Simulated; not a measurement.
Consider BeS in the zinc blende structure (space group F-43m, No. 216; a = 4.876 Å). Axes: x, y, z lie along the cube axes.

Level of theory: PBE (PAW; 420 eV plane waves; no spin-orbit coupling), earlier PAW set.

Before the change:

* **Valence-band top at Γ**: 0.00, 0.00, 0.00 eV
* **Smallest direct gap**: 5.61 eV

Perturbation: tensor shear ε_yz = −1.84 % (engineering shear γ = -0.0368), atoms relaxed at fixed cell.

### Question
What does the calculation give for the valence-band top at Γ after the change?

### Answer
The valence-band top at Γ (three highest levels, from the VBM) changes from 0.00, 0.00, 0.00 eV to 0.00, -0.15, -0.26 eV.

### Question
What does the calculation give for the smallest direct gap after the change?

### Answer
The smallest direct gap shrinks by 0.379 eV, from 5.61 eV to 5.24 eV.

The cells carry an imposed strain or load. Whether these cells are dynamically stable was not tested.
